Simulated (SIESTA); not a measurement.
**Worked example: self-consistent single point of a (111) slab of HfO2 (cut from a parent of space group no. 225; 6 atoms in the cell) in SIESTA**

Method: SIESTA 5.4.2 with GGA PBE, numerical atomic orbitals DZP, PseudoDojo PBE standard norm-conserving potentials (rewritten from UPF to PSML).

Input:

```
# files in the folder: Hf.psml O.psml (PseudoDojo PBE standard)
SystemName  HfO2
SystemLabel HfO2

NumberOfAtoms                6
NumberOfSpecies              2
%block ChemicalSpeciesLabel
  1 72 Hf
  2 8 O
%endblock ChemicalSpeciesLabel
LatticeConstant              3.581326 Ang
%block LatticeVectors
     1.000000000    0.000000000    0.000000000
     0.500000000    0.866025321    0.000000000
     0.000000000    0.000000000    5.133906268
%endblock LatticeVectors
AtomicCoordinatesFormat      ScaledCartesian
%block AtomicCoordinatesAndAtomicSpecies
     1.000000500    0.577350503    2.158694640  1
     0.000000000    0.000000000    2.975180825  1
     0.499999500    0.288674818    1.954580794  2
     0.000000000    0.000000000    2.362808485  2
     1.000000500    0.577350503    2.771066980  2
     0.499999500    0.288674818    3.179325474  2
%endblock AtomicCoordinatesAndAtomicSpecies

XC.functional                GGA
XC.authors                   PBE
PAO.BasisSize                DZP
PAO.EnergyShift              0.005 Ry
MeshCutoff                   350 Ry
%block kgrid.MonkhorstPack
    4   0   0  0.0
    0   4   0  0.0
    0   0   1  0.0
%endblock kgrid.MonkhorstPack
OccupationFunction           FD
ElectronicTemperature        232.09 K

MaxSCFIterations             150
SCF.Mixer.Method             Pulay
SCF.Mixer.Weight             0.1
SCF.Mixer.History            6
SCF.DM.Tolerance             1.0E-04
Diag.ParallelOverK           true
WriteForces                  true
```

Output, abridged:

```
reinit: Reading from file input.fdf

reinit: System Name: HfO2
reinit: System Label: HfO2

coor:   Atomic-coordinates input format  =     Cartesian coordinates
coor:                                          (in units of alat)

siesta: Atomic coordinates (Bohr) and species
siesta:      6.76773   3.90735  14.60945  1        1
siesta:      0.00000   0.00000  20.13521  1        2
siesta:      3.38386   1.95367  13.22807  2        3
siesta:      0.00000   0.00000  15.99084  2        4
siesta:      6.76773   3.90735  18.75382  2        5
siesta:      3.38386   1.95367  21.51680  2        6

siesta: System type = slab

initatomlists: Number of atoms, orbitals, and projectors:      6    90   116

siesta: ******************** Simulation parameters ****************************
redata: Spin configuration                          = none
redata: Time-Reversal Symmetry                      = T
redata: Number of Atomic Species                    =        2
redata: Mesh Cutoff                                 =   350.0000 Ry
redata: Net charge of the system                    =     0.0000 |e|
redata: Min. number of SCF Iter                     =        0
redata: Max. number of SCF Iter                     =      150
redata: SCF convergence failure will abort job
redata: SCF mix quantity                            = Hamiltonian
redata: Mix DM or H after convergence               =   F
redata: Recompute H after scf cycle                 =   F
redata: Mix DM in first SCF step                    =   T
redata: No kicks to SCF
redata: DM Mixing Weight for Kicks                  =     0.5000
redata: Require Harris convergence for SCF          =   F
redata: Harris energy tolerance for SCF             =     0.000100 eV
redata: Require DM convergence for SCF              =   T
redata: DM tolerance for SCF                        =     0.000100
redata: Require EDM convergence for SCF             =   F
   [... lines left out ...]
diag: Parallel distribution                         =     1 x     1
diag: Used triangular part                          = Lower
diag: Absolute tolerance                            =  0.100E-15
diag: Orthogonalization factor                      =  0.100E-05
diag: Memory factor                                 =  1.0000

superc: Internal auxiliary supercell:     7 x     7 x     1  =      49
superc: Number of atoms, orbitals, and projectors:    294   4410   5684

                        Single-point calculation

superc: Internal auxiliary supercell:     7 x     7 x     1  =      49
superc: Number of atoms, orbitals, and projectors:    294   4410   5684

outcell: Unit cell vectors (Ang):
        3.581326    0.000000    0.000000
        1.790663    3.101519    0.000000
        0.000000    0.000000   18.386192

outcell: Cell vector modules (Ang)   :    3.581326    3.581326   18.386192
outcell: Cell angles (23,13,12) (deg):     90.0000     90.0000     60.0000
outcell: Cell volume (Ang**3)        :    204.2256
new_DM -- step:     1
Initializing Density Matrix...

Attempting to read DM from file... Failed...
DM filled with atomic data:

InitMesh: MESH = 36 x 36 x 216 = 279936
InitMesh: Mesh cutoff (required, used) =   350.000   372.356 Ry

stepf: Fermi-Dirac step function
        iscf     Eharris(eV)        E_KS(eV)     FreeEng(eV)     dDmax    Ef(eV) dHmax(eV)
   scf:    1    -4829.714533    -4862.082232    -4862.082232  1.782571 -6.202333 12.508505
   scf:    2    -4876.080008    -4869.463023    -4869.463023  0.110476 -6.749267  8.716352
   scf:    3    -4879.410860    -4878.053986    -4878.053986  0.248876 -3.415633  2.016722
   scf:    4    -4872.094705    -4876.154333    -4876.154333  0.133857 -3.271608  4.683466
   scf:    5    -4877.832958    -4877.037382    -4877.037382  0.035517 -3.651583  3.859743
   scf:    6    -4878.278747    -4877.704509    -4877.704509  0.030810 -3.830664  2.561881
   scf:    7    -4878.066726    -4877.919990    -4877.919990  0.027771 -4.053107  2.366760
   scf:    8    -4878.150898    -4878.230146    -4878.230146  0.059212 -4.303861  0.526502
   scf:    9    -4878.235715    -4878.250334    -4878.250334  0.019726 -4.193367  0.281217
   scf:   10    -4878.256147    -4878.255766    -4878.255766  0.005267 -4.221645  0.027141
   scf:   11    -4878.255858    -4878.255840    -4878.255840  0.000843 -4.212489  0.001502
   scf:   12    -4878.255840    -4878.255840    -4878.255840  0.000047 -4.212598  0.000969
SCF Convergence by DM+H criterion
max |DM_out - DM_in|         :     0.0000471331
max |H_out - H_in|      (eV) :     0.0009685031
SCF cycle converged after 12 iterations

Using DM_out to compute the final energy and forces

siesta: E_KS(eV) =            -4878.2558

siesta: E_KS - E_eggbox =     -4878.2558

siesta: Atomic forces (eV/Ang):
     1    0.000047    0.000027    0.871660
     2   -0.000057   -0.000033   -0.870816
     3    0.000041    0.000023   -0.807837
     4    0.000112    0.000063    0.788264
     5   -0.000146   -0.000083   -0.788164
     6    0.000007    0.000004    0.806702
   Tot    0.000004    0.000002   -0.000191
   Max    0.871660
   Res    0.475163    sqrt( Sum f_i^2 / 3N )
   Max    0.871660    constrained

Stress tensor Voigt[x,y,z,yz,xz,xy] (kbar):       35.71       35.71        1.34        0.00        0.00        0.00
(Free)E + p*V (eV/cell)    -4881.3474
Target enthalpy (eV/cell)    -4878.2558

siesta: Program's energy decomposition (eV):
siesta: Ebs     =     -1093.225435
siesta: Eions   =      6418.381800
siesta: Ena     =       892.328435
siesta: Ekin    =      1988.559990
siesta: Enl     =      -135.180007
siesta: Eso     =         0.000000
siesta: Edftu   =         0.000000
siesta: DEna    =        20.493204
siesta: DUscf   =         4.718817
siesta: DUext   =         0.000000
siesta: Ex      =     -1150.226202
siesta: Ec      =       -80.568278
siesta: Exc     =     -1230.794479
siesta: Eharris =     -4878.255840
siesta: Etot    =     -4878.255840
siesta: FreeEng =     -4878.255840

siesta: Atomic forces (eV/Ang):
siesta:      1    0.000047    0.000027    0.871660
siesta:      2   -0.000057   -0.000033   -0.870816
siesta:      3    0.000041    0.000023   -0.807837
siesta:      4    0.000112    0.000063    0.788264
siesta:      5   -0.000146   -0.000083   -0.788164
siesta:      6    0.000007    0.000004    0.806702
siesta: ----------------------------------------
siesta:    Tot    0.000004    0.000002   -0.000191

siesta: Stress tensor (static) (eV/Ang**3):
siesta:     0.022290    0.000003    0.000002
siesta:     0.000003    0.022286    0.000001
siesta:     0.000002    0.000001    0.000838

siesta: Cell volume =        204.225559 Ang**3

siesta: Pressure (static):
siesta:                Solid            Molecule  Units
siesta:          -0.00016487         -0.00016204  Ry/Bohr**3
siesta:          -0.01513792         -0.01487750  eV/Ang**3
siesta:         -24.25361505        -23.83637500  kBar

siesta: Electric dipole (a.u.)  =   -0.000000   -0.000000   -0.000132
siesta: Electric dipole (Debye) =   -0.000000   -0.000000   -0.000336
```

The run converged in 12 iterations.

The starting cell has typed, rounded lattice constants, without a prior relaxation at this level. The slab is cut from that crystal, and its faces are unrelaxed. Its lattice was rescaled by up to half a per cent. Spin polarisation is off, though cut faces can carry moments; a gap of a slab can lie between surface states. Values carry the incompleteness of an atom-centred basis.

Cost on one core of a shared machine: roughly 50 s.
